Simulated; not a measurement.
Cell and atoms of amorphous Hf$_{18}$O$_{39}$Lu$_{2}$:

```
CELL_PARAMETERS angstrom
      9.20993    -0.01037    -0.00983
     -0.01037     9.18278     0.31913
     -0.00983     0.31913     9.09943
ATOMIC_POSITIONS crystal
  Hf 0.12394 0.09435 0.30123
  Hf 0.75218 0.07672 0.27715
  Hf 0.16779 0.84755 0.98344
  Hf 0.51010 0.70891 0.79950
  Hf 0.28629 0.08806 0.74844
  Hf 0.21504 0.44143 0.72852
  Hf 0.02566 0.36695 0.13559
  Hf 0.64445 0.47371 0.14456
  Hf 0.40923 0.20746 0.07343
  Hf 0.76126 0.61102 0.53623
  Hf 0.57616 0.34363 0.75741
  Hf 0.91717 0.58533 0.84728
  Hf 0.40650 0.90103 0.45804
  Hf 0.29373 0.58654 0.33060
  Hf 0.07530 0.81864 0.59630
  Hf 0.48327 0.28667 0.42631
  Hf 0.71869 0.96618 0.65014
  Hf 0.91595 0.72018 0.21662
  O  0.43133 0.42919 0.22937
  O  0.59892 0.76440 0.57237
  O  0.10951 0.94837 0.78972
  O  0.94820 0.73366 0.43434
  O  0.30794 0.42778 0.49145
  O  0.10140 0.89926 0.19318
  O  0.41847 0.52053 0.74391
  O  0.07494 0.42687 0.91255
  O  0.62760 0.89780 0.84416
  O  0.67281 0.28533 0.30066
  O  0.92335 0.16212 0.16308
  O  0.13292 0.24092 0.68127
  O  0.10712 0.56365 0.22026
  O  0.04428 0.28948 0.36432
  O  0.19691 0.23381 0.12556
  O  0.57772 0.07764 0.13462
  O  0.75292 0.58435 0.30985
  O  0.97464 0.73920 0.99172
  O  0.59833 0.03039 0.45887
  O  0.34701 0.73632 0.95987
  O  0.33247 0.01985 0.97571
  O  0.76274 0.87347 0.19789
  O  0.69988 0.54946 0.77230
  O  0.24567 0.72484 0.48472
  O  0.74187 0.18005 0.71156
  O  0.43353 0.76744 0.28382
  O  0.88737 0.03726 0.47967
  O  0.35900 0.11660 0.31849
  O  0.19365 0.99991 0.50426
  O  0.92779 0.48110 0.63300
  O  0.38702 0.89294 0.68457
  O  0.60267 0.64919 0.01539
  O  0.85160 0.48774 0.05924
  O  0.61990 0.42589 0.53807
  O  0.86448 0.78263 0.69113
  O  0.58683 0.33537 0.98542
  O  0.45373 0.19430 0.63204
  O  0.12297 0.65030 0.74489
  O  0.34956 0.27948 0.85830
  Lu 0.93220 0.25958 0.57182
  Lu 0.54124 0.86125 0.07941
```

Methods: PBE, scalar-relativistic without spin-orbit coupling; r2SCAN, scalar-relativistic without spin-orbit coupling; HSE06, scalar-relativistic without spin-orbit coupling. Neutral PBE cell, which sets geometry, pressure and energy: sampling: a 2×2×2 Γ-centred mesh; Fermi-Dirac width 0.02 eV; no spin polarisation. Exact exchange is cut at the faces of this 9 Å cell, which leaves hybrid gaps a finite-size error.

It comes from a melt-quench run on a machine-learned potential (CHGNet), relaxed afterwards by DFT. O atoms were pushed apart under 1.9 Å during the dynamics, to hinder bonds among them. The hot cell started wider than the set density and was brought back towards it in steps. It is the lowest in DFT energy of 2 quenches. It is a model cell: composition and starting density were chosen by hand, and all elements were melted together. No dispersion term was used. Its density started from a set value of 9.04 and ended at 9.05 g/cm³. The quench (nominally 380 K/ps over its main leg) was far faster than any real one, so the model tends to hold more defects than a real film. Values belong to this one cell and scatter from quench to quench. The volume was held where the preparation left it and the shape relaxed.

Give the pressure and the spacing of the highest filled and lowest empty levels.


* **Pressure on a 2×2×2 Γ-centred mesh**: -0.05 GPa
* **Largest force and stress component on that mesh (the relaxation ran on the zone centre alone)**: 0.11 eV/Å and 0.2 GPa
* **Level gap on a 2×2×2 Γ-centred mesh (PBE)**: 3.95 eV
* **Level gap at the zone centre (PBE)**: 3.96 eV
* **Level gap at the zone centre (r2SCAN)**: 4.43 eV
* **Level gap at the zone centre (HSE06)**: 5.59 eV
* **Distance between the nearest levels spread over more than a fifth of the atoms or a third of the atoms of their main element (six at least) (PBE, zone centre)**: 4.10 eV

At PBE and the zone centre, how localised are the states just below and above the Fermi level (participation number: the atoms over which a state spreads)?

The highest filled state is spread over 4.0 atoms' worth, largest on O32, with weights by element (charge in smoothed Voronoi cells) O 0.94, Hf 0.04, Lu 0.02. The lowest empty state is spread over 23.1 atoms' worth, largest on Hf11, with weights by element (charge in smoothed Voronoi cells) Hf 0.56, O 0.43, Lu 0.01.

At PBE the levels at the filled edge of the gap are localised (band-tail or defect states).

Neighbours within Hf-Hf 3.34 Å, Hf-O 2.90 Å, Hf-Lu 3.73 Å, O-O 1.58 Å, O-Lu 2.78 Å, Lu-Lu 4.11 Å count as bonded. Two cations that share two anions don't count as bonded, nor two that share one unless they lie closer than Hf-Hf 3.25 Å, Hf-Lu 3.63 Å, Lu-Lu 4.00 Å.

Added carriers, by the program with PBE, scalar-relativistic without spin-orbit coupling on the zone centre alone. Charged cells keep the cell fixed and stand in a uniform background, with no image correction, at a width of 0.01 eV; where the count is odd the moment is locked at 1 μB, unless the neutral cell bore moments. Each starts from the undistorted neutral geometry alone. PBE's self-interaction favours spread-out carriers, so it can miss traps that a hybrid finds.

What happens at PBE when the cell takes an extra electron and the atoms relax?

Relaxation lowers the charged cell by 0.29 eV. The largest moves are O57 0.15 Å, O39 0.13 Å, O51 0.12 Å, O19 0.12 Å. The level that holds the added charge spreads over 12.2 atoms' worth, most on Hf11 (weight 0.16): a partly localised carrier. No bond crosses its cut-off with a change of over 0.15 Å (metal-metal contacts aside). Made neutral again at that geometry, the cell lies +0.62 eV from the neutral start.

What happens at PBE when the cell takes a hole and the atoms relax?

Relaxation lowers the charged cell by 0.26 eV. The largest moves are O29 0.22 Å, Hf7 0.15 Å, O32 0.13 Å, Hf2 0.12 Å. The level that was emptied spreads over 2.7 atoms' worth, most on O32 (weight 0.48): a localised (trapped) carrier, which neighbours of that atom can share. Bonds broken: Hf1-O45. Made neutral again at that geometry, the cell lies +0.98 eV from the neutral start.
